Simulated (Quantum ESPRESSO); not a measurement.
Troubleshooting Quantum ESPRESSO: a failed run on La₅Mg (P-62m, 6 atoms in the cell). The aim is a self-consistent single point with DFT, PBEsol, plane waves, GBRV 1.5 ultrasoft (PBESOL) pseudopotentials.

Cell that was meant: a = 6.4309 Å, b = 6.4309 Å, c = 5.8258 Å, α = 90.00°, β = 90.00°, γ = 120.00°.

Part of the input:

```fortran
  occupations = 'smearing'
  smearing = 'cold'
  degauss = 0.0099958
  mixing_beta = 0.4
/
&electrons
  conv_thr = 1.0d-10
/
ATOMIC_SPECIES
La   138.9055  la_pbesol_v1.uspp.F.UPF
Mg    24.3050  mg_pbesol_v1.4.uspp.F.UPF
```

Output, abridged:

```
     This program is part of the open-source Quantum ESPRESSO suite
     for quantum simulation of materials; please cite

 %%%%%%%%%%%%%%%%%%%%%%%%%%%%%%%%%%%%%%%%%%%%%%%%%%%%%%%%%%%%%%%%%%%%%%%%%%%%%%
     Error in routine  read_namelists (1):
      bad line in namelist &system: "  mixing_beta = 0.4" (error could be in the previous line)
 %%%%%%%%%%%%%%%%%%%%%%%%%%%%%%%%%%%%%%%%%%%%%%%%%%%%%%%%%%%%%%%%%%%%%%%%%%%%%%

     stopping ...
```

**Question.** From the messages shown, name the fault and mend the input.

**Answer.** The fault is a keyword in the wrong namelist. Each namelist knows its own keys alone. Here mixing_beta stands in &system but belongs in &electrons. To fix it, move the key there. The program stopped before any SCF iteration.

An input that runs soundly differs in these lines (not the only fix; some lines may just follow from the change or write a value another way):
```diff
   degauss = 0.0099958
-  mixing_beta = 0.4
 /
 &electrons
   conv_thr = 1.0d-10
+  mixing_beta = 0.4
 /
```

With that input, the run converged in 19 iterations: free energy E − TS -8653.9116 eV; Fermi level (on the code's own zero) 10.45 eV; pressure -1.73 GPa; largest force (vector length) 0.041 eV/Å (DFT, PBEsol, plane waves, GBRV 1.5 ultrasoft (PBESOL) pseudopotentials).

On the sound input: the starting cell comes from a database of computed structures (which also holds hypothetical and non-ambient phases and stackings), without a prior relaxation at this level.
